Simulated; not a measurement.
A run: CoSi with a change (strain tensor (xx, yy, zz, yz, xz, xy) = (+0.34, +0.21, +0.57, +0.40, −0.21, +1.21) %); Kohn–Sham DFT with the PBE functional, run with PAW and 420 eV plane waves, spin-orbit coupling left out.

Input:

Input:
```yaml
crystal:
  lattice:
    - [4.4457983169, 0.0536118792, -0.009304541]
    - [0.0536118792, 4.4400383629, 0.0177229353]
    - [-0.009304541, 0.0177229353, 4.4559890047]
  atoms:
    - { symbol: Co, position: [0.1450137378, 0.1450137378, 0.1450137378] }
    - { symbol: Co, position: [0.6450137378, 0.3549862622, 0.8549862622] }
    - { symbol: Co, position: [0.8549862622, 0.6450137378, 0.3549862622] }
    - { symbol: Co, position: [0.3549862622, 0.8549862622, 0.6450137378] }
    - { symbol: Si, position: [0.8431874885, 0.8431874885, 0.8431874885] }
    - { symbol: Si, position: [0.3431874885, 0.6568125115, 0.1568125115] }
    - { symbol: Si, position: [0.1568125115, 0.3431874885, 0.6568125115] }
    - { symbol: Si, position: [0.6568125115, 0.1568125115, 0.3431874885] }
basis: { ecutwfc: 420, ecutrho_ratio: 4, xc_grid: 2, fft_grid_basis: typed }
kpoints: { mp_grid: { grid: [11, 11, 11] } }
hamiltonian:
  xc: pbe
  dispersion: none
  pseudopotentials: { kind: paw }
scf: { occupations: { method: fermi_dirac, width: 0.05 }, convergence: { dr2_threshold: 0.0000000008 } }
relax: { f_tol: 0.005, max_steps: 50 }
output: { forces: true, stress: true }
checkpoint: { write: state.ck, write_every: 1000 }
```

Output (explanatory and most iteration lines left out):

```
Relaxation: its limit of steps is 50 (relax.max_steps)
Pseudopotential: Co, paw, valence charge 17
Pseudopotential: Si, paw, valence charge 4
Crystal: 8 atoms, lattice volume = 87.944 Å³
Basis set: ecut = 420 eV, 1749 PW (Γ), exchange–correlation on 60×60×60 points (8 copies of the dense FFT grid, shifted against one another)
Bands: 51, of which v1, the nominal top of the filled ones, is band 42 counted from 1 (41 counted from 0)
Symmetry: 1 space group operations
Space group: P1 (ITA 1), of the structure as read, at distance tolerance 4.4e-5 Å
k-points: 666 of 1331 (time reversal used)
Functional: x = pbe(κ = 0.804, μ = 0.2195149727645171), c = pbe(β = 0.06672455060314922)
SCF iter   1: F=—  HF=-23052.668514 eV  |F-HF|=—  |Δ(HF+E_count)|=         —  Δρ=6.90e-3  dr2=8.88e-3  ethr=1.77e-3  ⟨swp⟩=6.7  Hψ=132164  notcnv=0  defer=148
SCF iter   2: F=—  HF=-23052.665569 eV  |F-HF|=—  |Δ(HF+E_count)|=   2.94e-3  Δρ=2.90e-3  dr2=1.98e-3  ethr=1.06e-5  ⟨swp⟩=2.0  Hψ=54379  notcnv=0  defer=683
SCF 1 converged in 9 iterations: F = -23052.665695 eV  dr2 = 3.73e-10
relax step   1: F+E_penalty+E_count = -23052.66569522 eV  Δ(F+E_penalty+E_count) = +0.000e0 eV  max|allowed force component| = 7.645e-2 eV/Å  Δτ_max = 0.0000 Å  (9 SCF iters, accepted)
Crystal: 8 atoms, lattice volume = 87.944 Å³
SCF iter   1: F=—  HF=-23052.666327 eV  |F-HF|=—  |Δ(HF+E_count)|=         —  Δρ=4.55e-4  dr2=3.08e-4  ethr=3.98e-7  ⟨swp⟩=2.1  Hψ=94642  notcnv=0  defer=1489
SCF iter   2: F=—  HF=-23052.666278 eV  |F-HF|=—  |Δ(HF+E_count)|=   5.00e-5  Δρ=2.69e-4  dr2=1.37e-4  ethr=3.66e-7  ⟨swp⟩=1.0  Hψ=32477  notcnv=0  defer=1489
SCF 2 converged in 8 iterations: F = -23052.666498 eV  dr2 = 2.10e-11
relax step   2: F+E_penalty+E_count = -23052.66649830 eV  Δ(F+E_penalty+E_count) = -8.031e-4 eV  max|allowed force component| = 5.139e-2 eV/Å  Δτ_max = 0.0031 Å  (8 SCF iters, accepted)
Crystal: 8 atoms, lattice volume = 87.944 Å³
SCF iter   1: F=—  HF=-23052.667060 eV  |F-HF|=—  |Δ(HF+E_count)|=         —  Δρ=7.76e-4  dr2=8.09e-4  ethr=9.37e-6  ⟨swp⟩=2.2  Hψ=66285  notcnv=0  defer=1493
SCF iter   2: F=—  HF=-23052.666938 eV  |F-HF|=—  |Δ(HF+E_count)|=   1.22e-4  Δρ=4.39e-4  dr2=3.32e-4  ethr=9.63e-7  ⟨swp⟩=1.0  Hψ=39294  notcnv=0  defer=1493
SCF 3 converged in 8 iterations: F = -23052.667079 eV  dr2 = 6.21e-11
relax step   3: F+E_penalty+E_count = -23052.66707909 eV  Δ(F+E_penalty+E_count) = -5.808e-4 eV  max|allowed force component| = 4.213e-3 eV/Å  Δτ_max = 0.0046 Å  (8 SCF iters, accepted)
SCF converged after 8 iterations
Free energy (F): -23052.667079 eV
Internal energy: -23052.652975 eV  (E = F + TS)
E sigma→0 (E₀):  -23052.660027 eV
Entropy (-TS):   -0.014105 eV (-1.763 meV/atom)
Fermi energy:    16.507216 eV
--- Forces (eV/Å), atoms counted from 1 ---
  atom   1  Co    -0.00407119    -0.00421322    -0.00396866
  atom   2  Co    -0.00172142     0.00120129     0.00105802
  atom   3  Co     0.00044873     0.00007722    -0.00025502
  atom   4  Co     0.00358286     0.00369636    -0.00307315
  atom   5  Si    -0.00242738    -0.00091178     0.00061977
  atom   6  Si     0.00175412    -0.00045054     0.00256314
  atom   7  Si    -0.00119984     0.00122971     0.00199015
  atom   8  Si     0.00363413    -0.00062891     0.00106593
--- Stress (GPa, compression-positive) ---
       -2.213720      -2.841877       0.527718
       -2.841877      -1.889111      -0.949815
        0.527718      -0.949815      -2.750978
  P = ⅓ Tr σ = -2.2846 GPa (-22.846 kbar)
--- Relaxed structure (3 steps of the walk, 3 accepted, 0 SCFs on fresh bases) ---
  atoms:
    - { symbol: Co, position: [0.14382276365076385, 0.14546664048170407, 0.14448853062330966] }
    - { symbol: Co, position: [0.6454316007555613, 0.3565333106385099, 0.8547944449774306] }
    - { symbol: Co, position: [0.8545593866058607, 0.6440862063348675, 0.3551049460732953] }
    - { symbol: Co, position: [0.3555119302765253, 0.854290220669755, 0.6436061825121178] }
    - { symbol: Si, position: [0.8437896231550696, 0.8430147671390605, 0.8432299744071129] }
    - { symbol: Si, position: [0.3424060954896373, 0.6563637419496852, 0.15747428991156787] }
    - { symbol: Si, position: [0.1578591820059088, 0.3429977327072153, 0.6576644653787833] }
    - { symbol: Si, position: [0.6566194180606733, 0.15724738007920314, 0.34363716611638234] }
```

Stability against distortions was not tested. All final runs are without spin polarisation. The cell was made from CoSi (space group P2_13, No. 198; non-magnetic) by this change: strain tensor (xx, yy, zz, yz, xz, xy) = (+0.34, +0.21, +0.57, +0.40, −0.21, +1.21) %.
